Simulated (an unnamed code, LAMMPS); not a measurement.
Ge lens of 21 atoms, radius 0.65 nm, coherent in Si, 5x5x5 cubic cells at the host's lattice parameter

Cell 27.35 × 27.35 × 27.35 Å, Si979Ge21, 1000 atoms. Prepared with Tersoff's 1989 multicomponent potential (SiCGe.tersoff) in LAMMPS: minimisation. 

That structure was relaxed on with PBE, support functions at accuracy medium on the grid of 370 eV (unnamed code). Basis: localised support functions (accuracy medium) on a full density matrix. k-points: zone centre alone; occupations: Fermi-Dirac, 0.010 eV; spin polarisation not allowed. Scalar-relativistic, no spin-orbit coupling.

Question: What does DFT change in the classical structure?

Answer: Very little: over 3 steps, atoms move by 0.005 Å root mean square, 0.02 Å at most, and all keep their four neighbours. The cell was held fixed.
```
quantity                                                     classical minimum  after DFT steps
-----------------------------------------------------------  -----------------  ---------------
4-fold atoms (%)                                                         100.0            100.0
spread of bond angles (°)                                                  0.4              0.4
```
